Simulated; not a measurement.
## MgS, response to strain

Base system: MgS in the rock salt structure (space group Fm-3m, No. 225; a = 5.230 Å). Axes: x, y, z lie along the cube axes.

Strains are applied to the cell and any free atomic positions relax; under biaxial strain the out-of-plane vector relaxes too.

Level of theory: plane-wave PAW DFT at the PBE level (unnamed code 420 eV), no spin-orbit coupling.

Candidates:
(a) biaxial strain +1.00 %, plane normal [001], relaxed out of plane
(b) biaxial strain −1.00 %, plane normal [001], relaxed out of plane
(c) biaxial strain −3.00 %, plane normal [001], relaxed out of plane
(d) biaxial strain −2.50 %, plane normal [001], relaxed out of plane

Q: Order them by out-of-plane strain, highest first.

A: (c) biaxial strain −3.00 %, plane normal [001], relaxed out of plane (+1.92 %), (d) biaxial strain −2.50 %, plane normal [001], relaxed out of plane (+1.58 %), (b) biaxial strain −1.00 %, plane normal [001], relaxed out of plane (+0.62 %), (a) biaxial strain +1.00 %, plane normal [001], relaxed out of plane (-0.59 %)

Stability against distortions was not tested.
